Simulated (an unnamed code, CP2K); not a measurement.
A CP2K input for a self-consistent single point of HfAl5Ni2 (I4/mmm, 8 atoms in the cell) (DFT PBEsol, GPW, DZVP-MOLOPT-SR-GTH basis, GTH-PBE potentials (GTH_POTENTIALS)):

```
&GLOBAL
  PROJECT scf
  RUN_TYPE ENERGY_FORCE
  PRINT_LEVEL MEDIUM
&END GLOBAL
&FORCE_EVAL
  METHOD Quickstep
  STRESS_TENSOR ANALYTICAL
  &DFT
    BASIS_SET_FILE_NAME BASIS_MOLOPT
    POTENTIAL_FILE_NAME GTH_POTENTIALS
    &QS
      METHOD GPW
      EPS_DEFAULT 1E-10
    &END QS
    &MGRID
      CUTOFF 600
      REL_CUTOFF 40
      NGRIDS 5
    &END MGRID
    &SCF
      SCF_GUESS ATOMIC
      EPS_SCF 1E-6
      MAX_SCF 100
      ADDED_MOS 11
      &DIAGONALIZATION
        ALGORITHM STANDARD
      &END DIAGONALIZATION
      &MIXING
        METHOD BROYDEN_MIXING
        ALPHA 0.2
        NBUFFER 8
        BETA 1
      &END MIXING
      &SMEAR ON
        METHOD FERMI_DIRAC
        ELECTRONIC_TEMPERATURE [K] 1160.45
      &END SMEAR
    &END SCF
    &KPOINTS
      SCHEME MONKHORST-PACK 7 7 7
    &END KPOINTS
    &XC
      &XC_FUNCTIONAL
        &PBE
          PARAMETRIZATION PBESOL
        &END PBE
      &END XC_FUNCTIONAL
    &END XC
    &PRINT
      &MO
        EIGENVALUES T
        OCCUPATION_NUMBERS T
        NDIGITS 8
        FILENAME mo
        &EACH
          QS_SCF 0
        &END EACH
        ADD_LAST NUMERIC
      &END MO
      &MULLIKEN ON
      &END MULLIKEN
    &END PRINT
  &END DFT
  &SUBSYS
    &CELL
      A 7.72983800 0.00000000 0.00000000
      B 5.68042000 5.24244500 0.00000000
      C -6.70512900 -2.62122300 2.81439800
      PERIODIC XYZ
    &END CELL
    &COORD
      SCALED
      Hf       0.00000000     0.00000000     0.00000000
      Al       0.64739000     0.14739000     0.50000000
      Al       0.35261000     0.85261000     0.50000000
      Al       0.14739000     0.64739000     0.50000000
      Al       0.85261000     0.35261000     0.50000000
      Al       0.50000000     0.50000000     0.00000000
      Ni       0.24008000     0.24008000     0.00000000
      Ni       0.75992000     0.75992000     0.00000000
    &END COORD
    &KIND Hf
      BASIS_SET DZVP-MOLOPT-SR-GTH-q12
      POTENTIAL GTH-PBE-q12
    &END KIND
    &KIND Al
      BASIS_SET DZVP-MOLOPT-SR-GTH-q3
      POTENTIAL GTH-PBE-q3
    &END KIND
    &KIND Ni
      BASIS_SET DZVP-MOLOPT-SR-GTH-q18
      POTENTIAL GTH-PBE-q18
    &END KIND
  &END SUBSYS
  &PRINT
    &FORCES ON
    &END FORCES
    &STRESS_TENSOR ON
    &END STRESS_TENSOR
  &END PRINT
&END FORCE_EVAL
```

**Question.** Translate this input to the unnamed code.

**Answer.** One input that does it (others would too):

Unnamed-code input:
```yaml
crystal:
  lattice:
    - [-1.99008000, 1.99008000, 7.19927500]
    - [1.99008000, -1.99008000, 7.19927500]
    - [1.99008000, 1.99008000, -7.19927500]
  atoms:
    - { symbol: Hf, position: [0.00000000, 0.00000000, 0.00000000] }
    - { symbol: Al, position: [0.64739000, 0.14739000, 0.50000000] }
    - { symbol: Al, position: [0.35261000, 0.85261000, 0.50000000] }
    - { symbol: Al, position: [0.14739000, 0.64739000, 0.50000000] }
    - { symbol: Al, position: [0.85261000, 0.35261000, 0.50000000] }
    - { symbol: Al, position: [0.50000000, 0.50000000, 0.00000000] }
    - { symbol: Ni, position: [0.24008000, 0.24008000, 0.00000000] }
    - { symbol: Ni, position: [0.75992000, 0.75992000, 0.00000000] }
basis:
  ecutwfc: 30.9 Ry
kpoints:
  mp_grid: { grid: [7, 7, 7] }
hamiltonian:
  xc: pbesol
  pseudopotentials: { paw: { folder: ./paw }, kind: paw }
scf:
  occupations: { method: fermi_dirac, width: 0.0073 Ry }
output:
  forces: true
  eigenvalues: true
  stress: true
```

Basis, cutoffs, solver keys and any potentials are the target program's own. This input uses DFT, PBEsol, plane waves, PAW files made with PBE. The width in Ry is rounded to four decimals.

The starting cell comes from a database of computed structures (which also holds hypothetical and non-ambient phases and stackings), without a prior relaxation at this level.
